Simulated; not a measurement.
Base system: ZnSiP2 in the chalcopyrite structure (space group I-42d, No. 122; a = 5.419 Å, c = 10.539 Å). Axes: x, y, z lie along a, b, c of the conventional cell.

Structures relaxed with PBE, no SOC.

Base:

Simulated powder pattern, Cu Kα, λ = 1.54184 Å (kinematic, ideal powder, no thermal factors, no anomalous dispersion; the 8 strongest lines at most, above 2 %, up to 2θ = 90°):

```tsv
2θ (°)	I/Imax (%)	hkl
18.41	13	(101)
28.81	100	(112)
47.46	22	(220)
48.17	42	(204)
56.47	27	(312)
57.74	13	(116)
77.88	10	(316)
88.90	14	(424)
```

Modification: uniaxial strain ε_xx = +5.37 %, all other strain components held at zero, atoms relaxed at fixed cell.

After the change:

Simulated powder pattern, Cu Kα, λ = 1.54184 Å (kinematic, ideal powder, no thermal factors, no anomalous dispersion; the 8 strongest lines at most, above 2 %, up to 2θ = 90°):

| 2θ (°) | d (Å) | I/Imax (%) | hkl |
|---|---|---|---|
| 28.33 | 3.151 | 100 | (112) |
| 46.19 | 1.965 | 22 | (220) |
| 46.93 | 1.936 | 22 | (204) |
| 48.17 | 1.889 | 20 | (024) |
| 53.94 | 1.700 | 15 | (312) |
| 56.19 | 1.637 | 13 | (132) |
| 57.46 | 1.604 | 12 | (116) |
| 85.21 | 1.139 | 7.0 | (424) |

The indices refer to the base's conventional cell; one index is shown for lines that coincide. The space group is now I2_12_12_1 (No. 24).

Whether these cells are dynamically stable was not tested.
